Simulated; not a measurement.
Functionals compared on the (111)B surface of zinc-blende InP, P-terminated, OH on every top atom (bottom of the slab: 3 H on 4 bottom sites), in the program (plane waves, PAW). The structure was relaxed with PBE; the other rows are single points on it. Cutoff 420 eV (500 eV for r2SCAN).

Slab: 43 atoms, 15.3 Å thick at the start with caps and adatoms; k 3x3x1, smearing 0.025 eV, dipole-corrected; 8 atoms held, the rest relaxed; no symmetry held; spin-polarised, no spin-orbit, no U. The slab shows no gap on its mesh. The starting moment vanished. It is one candidate, not shown to be the stable structure of the face. These notes are the PBE run's. r2SCAN: The program's check for a lower electronic state was not made.

| functional | work function of the top face (eV) | rough cost of the single point |
|---|---|---|
| PBE | 2.79 | – |
| r2SCAN | … | very roughly 27 core-minutes |

Question: What belongs in the gaps?

Answer: 
- r2SCAN, work function of the top face (eV): 2.67

The program is an electronic-structure code.
